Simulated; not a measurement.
Take Cu in the fcc (Cu type) structure (space group Fm-3m, No. 225; relaxed with 0.1 eV smearing) as the base.

```yaml
crystal:
  lattice:
    - [0.00000, 1.81494, 1.81494]
    - [1.81494, 0.00000, 1.81494]
    - [1.81494, 1.81494, 0.00000]
  atoms:
    - { symbol: Cu, position: [0.00000, 0.00000, 0.00000] }
```

Cartesian axes are those of the cell as printed.

Calculations: PBE (PAW, no spin-orbit coupling).

Strains are applied to the cell and any free atomic positions relax.

One change was made to it. Results:

| quantity | base | after |
|---|---|---|
| pressure (mean of the normal stresses, compression positive) | 0.0 GPa | 0.0 GPa |
| energy relative to the base (free energy F) | 0 meV/atom | +0.4 meV/atom |

Problem. Name the change that was made.
(A) tensor shear ε_xy = +1.71 %
(B) tensor shear ε_xy = +2.00 %
(C) tensor shear ε_xy = +0.57 %
(D) tensor shear ε_xy = +1.43 %

Solution. C, tensor shear ε_xy = +0.57 %. For comparison, the energy relative to the base in the other runs: tensor shear ε_xy = +1.43 % gives +2.4 meV/atom; tensor shear ε_xy = +2.00 % gives +4.7 meV/atom; tensor shear ε_xy = +1.71 % gives +3.4 meV/atom.

Whether these cells are dynamically stable was not tested. The final runs are not spin-polarised.
